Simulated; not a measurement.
Starting geometry of a relaxation of a model of amorphous Si39O78 on silicon (001), as an ab initio quench left it, thermal displacements included (the thermostat lags, so the frame can be far hotter than the set 300 K). It is a model cell: composition and starting density were chosen by hand.

```xyz
189
Lattice="11.6036 0.0000 0.0000 0.0000 11.6036 0.0000 0.0000 0.0000 24.5696" Properties=species:S:1:pos:R:3 pbc="T T T"
Si     1.7118     1.8846     0.2567
Si     2.0388     5.7253     0.3126
Si     1.7709     9.6628     0.4828
Si     6.3763     1.7247     0.0728
Si     5.1833     5.6350     0.1653
Si     6.1184     9.6081     0.1744
Si     9.1079     1.8056     0.3874
Si     9.6690     5.6236     0.1677
Si     9.1135     9.6056     0.3736
Si     1.9701    11.5935     1.6664
Si     1.7298     3.7420     1.7306
Si     1.9168     7.7219     1.7676
Si     5.8693    11.6021     1.6420
Si     5.7336     3.6801     1.5736
Si     5.6492     7.6223     1.4190
Si     9.6702    11.5146     1.5895
Si     9.6263     3.7725     1.7091
Si     9.5820     7.6412     1.5530
Si     0.0000     0.0000     3.0350
Si     0.0000     3.8680     3.0350
Si     0.0000     7.7360     3.0350
Si     3.8680     0.0000     3.0350
Si     3.8680     3.8680     3.0350
Si     3.8680     7.7360     3.0350
Si     7.7360     0.0000     3.0350
Si     7.7360     3.8680     3.0350
Si     7.7360     7.7360     3.0350
Si     0.0000     1.9340     4.4020
Si     0.0000     5.8020     4.4020
Si     0.0000     9.6700     4.4020
Si     3.8680     1.9340     4.4020
Si     3.8680     5.8020     4.4020
Si     3.8680     9.6700     4.4020
Si     7.7360     1.9340     4.4020
Si     7.7360     5.8020     4.4020
Si     7.7360     9.6700     4.4020
Si     1.9340     1.9340     5.7700
Si     1.9340     5.8020     5.7700
Si     1.9340     9.6700     5.7700
Si     5.8020     1.9340     5.7700
Si     5.8020     5.8020     5.7700
Si     5.8020     9.6700     5.7700
Si     9.6700     1.9340     5.7700
Si     9.6700     5.8020     5.7700
Si     9.6700     9.6700     5.7700
Si     1.9340     0.0000     7.1370
Si     1.9340     3.8680     7.1370
Si     1.9340     7.7360     7.1370
Si     5.8020     0.0000     7.1370
Si     5.8020     3.8680     7.1370
Si     5.8020     7.7360     7.1370
Si     9.6700     0.0000     7.1370
Si     9.6700     3.8680     7.1370
Si     9.6700     7.7360     7.1370
Si     0.1416    11.3335     8.4180
Si    11.5678     3.7859     8.5930
Si     0.0397     7.8357     8.5297
Si     3.9775    11.3602     8.4146
Si     3.9140     3.6429     8.5914
Si     3.7984     7.4279     8.7350
Si     7.5508    11.4979     8.4305
Si     7.7780     3.7742     8.6733
Si     7.5656     7.7722     8.4509
Si     0.0230     1.7325     9.8886
Si    11.4034     6.3108    10.3366
Si     0.9224     9.7976     9.8672
Si     4.1688     1.6214     9.7418
Si     4.0567     5.4206     9.9992
Si     3.2145     9.5506     9.7614
Si     7.3780     1.6790     9.6768
Si     7.1590     4.7652    10.7858
Si     8.0229     9.7848     9.9137
Si     8.3583     9.8179    12.7702
Si     6.9597     6.0701    16.5696
Si     4.8401     5.5847    20.1620
Si    10.8947     5.4507    18.5563
Si    11.0098    10.5700    21.4654
Si     9.8284     1.1033    17.8274
Si    11.0811     4.2343    21.2630
Si     2.2917     1.7311    12.2333
Si     2.2763     6.8245    15.3495
Si     2.2602     9.6073    20.2778
Si    11.2475     3.2021    16.3259
Si     6.6330     2.0262    21.7559
Si     7.3862     5.0352    22.5435
Si     9.1103     0.4378    11.2199
Si     7.1540     7.4983    20.3805
Si     0.5051     2.5672    19.1672
Si     0.0640     6.2677    23.5374
Si     2.2319     1.9849    16.8216
Si     9.1972    10.1698    18.9471
Si     2.3117    10.7548    17.3424
Si     6.2024     0.0152    13.8495
Si     4.8720     0.5797    16.6805
Si     9.1774     6.7565    12.5220
Si     3.8831     9.9151    12.6993
Si     2.3080     6.7682    18.5969
Si     0.7310     8.7724    15.5120
Si     4.1658     7.3822    13.8809
Si     2.6792     5.7356    11.8341
Si     7.0788     0.6962    18.8751
Si    10.8159     9.3174    23.3370
Si     3.8537    10.0966    22.8311
Si     5.1441     4.3201    14.5692
Si    10.5207     1.8501    23.1099
Si     6.8606     3.0166    13.2859
Si     9.4793     7.7943    16.9710
Si     2.9568     4.3353    13.6823
Si     9.0964     4.6273    14.7404
Si     1.5211    10.4378    12.9562
Si     4.2731     1.6168    23.3221
O     11.4053     7.8279    22.8920
O     10.2645     6.9478    11.3066
O     10.1295     3.1342    21.9484
O      3.3348     6.9848    12.4399
O      5.7149     5.5340    10.4077
O      1.5412     9.5847    16.6057
O      7.5893     6.1588    21.3698
O     10.8743     1.4903    19.0929
O      8.3966     3.4531    13.7977
O      8.8907     8.2501    13.1306
O      3.7066     1.7844    16.3686
O      7.9308     5.9791    11.6534
O      0.7627    10.0834    20.7748
O      6.8686     1.3992    13.1886
O      7.0303     1.0797    23.0214
O      4.8815    11.2080    13.0348
O     10.3299     4.8613    19.9353
O      3.6016     5.6384    24.4092
O      5.2374     9.6268    23.4051
O      9.3718     8.6676    18.3333
O      9.8949     6.3114    17.6125
O      8.3164     1.5309    18.0880
O     11.1414     4.7740     9.8205
O      1.7876     0.4025    13.1201
O      7.6667     9.7547    24.2790
O      8.1099     4.9845    15.8880
O      3.3603     9.4831    21.4126
O      1.8305     5.3546    14.7806
O      8.1260     7.4109    16.1462
O      3.6545     6.0978    19.1670
O      2.3691     6.6225    16.9547
O      2.0933     8.2227    19.1598
O      2.8587     2.2876    23.6810
O      1.5070     0.5197    17.0404
O      5.6697     0.8667    18.1061
O      3.9857     9.4861    11.2089
O      7.3619     3.5398    21.7474
O      9.8655    11.1530    17.7998
O      9.4700    10.5694    10.2077
O     10.9397     0.6034    21.9793
O     10.8123     8.4949    16.0376
O      2.3121     2.8254    13.4113
O      3.6695     0.0960    22.8546
O      0.1778     5.3609    22.1852
O      8.6106     5.1678    23.5418
O     10.3311     1.8432    16.4808
O      3.6520     1.7269    11.3455
O      0.2552     9.7337    24.5137
O      4.0102    10.8322    16.8991
O     10.5781     4.2781    15.2863
O      9.9194    10.4405    20.2767
O      7.1345    10.2673    13.9056
O      6.7655     1.1017    20.3866
O      5.7539     0.4142    15.3702
O     11.2405     3.7795    17.9657
O      1.1698     6.3748    11.2188
O      5.8025     6.8738    19.7852
O      6.9263     3.4536    11.7115
O      0.8142     5.9804    18.8951
O      9.3592    11.1592    12.7086
O      0.6598     3.3212    20.5734
O      5.7896     1.4060    10.1367
O      1.3336     2.1172    10.9051
O      7.3498     9.5692    11.3909
O      7.7173    10.7199    18.9644
O      4.9412     2.3022    22.0751
O      1.9976     2.3841    18.4136
O      5.8574     5.2208    23.2804
O      4.5385     9.0377    13.9552
O      2.6847     9.4170    23.8189
O     10.3559     1.3670    10.9246
O      0.6242     9.9011    14.1926
O      9.5767     5.6902    13.6481
O      0.2665     2.0804    24.0107
O      2.4921    10.6845    18.9915
O      1.2002     2.8822    15.9631
O      0.4760    10.0977    11.5282
O      5.3652     6.2627    14.2378
```

Level of theory: PBE, scalar-relativistic without spin-orbit coupling (plane waves to 420 eV, PAW). Sampling: the zone centre alone; Fermi-Dirac width 0.05 eV; no spin polarisation. One k-point is coarse where levels lie close to the Fermi energy, as here: forces can move by some tenths of an eV/Å on a denser mesh. The cell may change along c alone.

Cut-offs for bonds: Si-Si 2.60 Å, Si-O 1.94 Å, O-O 1.58 Å. Two cations that share two anions don't count as bonded, nor two that share one unless they lie closer than Si-Si 2.38 Å.

What does the relaxation do?

The energy falls by 81 meV/atom in 15 steps, and the largest force component goes from 4.99 to 0.028 eV/Å. The calculation finished and met its thresholds. The volume changes by -0.6 %, to 3286.7 Å³ (the energy change holds a step of up to some meV/atom where a fresh plane-wave basis is taken at the new cell). Stress components of up to 1.0 GPa stay. Mean coordination at one set of cut-offs (metal atoms count anions alone where O, N, F or Cl are present; crystal and film together): Si 3.87 to 3.92, O 2.00 to 2.01. A later run seeded with moments kept them and lay lower, so this end isn't the lowest state found.

Which 6 atoms move most, and how (Å, apart from the cell's own change and a common shift)?


| atom | dx | dy | dz |
|---|---|---|---|
| Si75 | 0.32 | -0.16 | -0.94 |
| O126 | 0.17 | 0.62 | 0.00 |
| O164 | 0.20 | 0.58 | -0.03 |
| O118 | 0.12 | 0.47 | 0.26 |
| O148 | -0.23 | 0.48 | -0.06 |
| O179 | 0.14 | 0.49 | 0.14 |
